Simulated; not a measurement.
The reference is NaI in the rock salt structure (space group Fm-3m, No. 225; a = 6.529 Å). Axes: x, y, z lie along the cube axes.

Structures relaxed with PBE (PAW; 420 eV plane waves; no spin-orbit coupling).

Base:

Simulated powder pattern, Cu Kα1, λ = 1.54056 Å (kinematic, ideal powder, no thermal factors, no anomalous dispersion; the 14 strongest lines at most, above 2 %, up to 2θ = 90°):

```csv
2θ (°),I/Imax (%),hkl
23.58,87,(111)
27.30,100,(200)
38.99,76,(220)
46.07,43,(311)
48.24,27,(222)
56.32,13,(400)
61.89,18,(331)
63.69,34,(420)
70.62,25,(422)
75.62,14,(511)
83.73,7.9,(440)
88.53,15,(531)
```

After one change:

Simulated powder pattern, Cu Kα1, λ = 1.54056 Å (kinematic, ideal powder, no thermal factors, no anomalous dispersion; the 14 strongest lines at most, above 2 %, up to 2θ = 90°):

```csv
2θ (°),I/Imax (%)
23.06,33
23.39,32
23.50,32
23.61,31
26.98,100
27.26,49
38.30,19
38.39,19
38.45,19
38.66,19
39.01,18
39.14,18
55.62,13
63.06,13
```

Q: Which of these changes matches the shifts?
(A) isotropic strain +5.36 %
(B) strain tensor (xx, yy, zz, yz, xz, xy) = (+1.15, +0.16, +1.18, −1.06, +0.35, −0.71) %
(C) isotropic strain +3.13 %
(D) tensor shear ε_yz = +0.77 %

A: B, strain tensor (xx, yy, zz, yz, xz, xy) = (+1.15, +0.16, +1.18, −1.06, +0.35, −0.71) %. Its volume per atom is 35.66 Å³ against 34.79 Å³, and its space group is P-1 (No. 2).

No phonon test of stability was made.
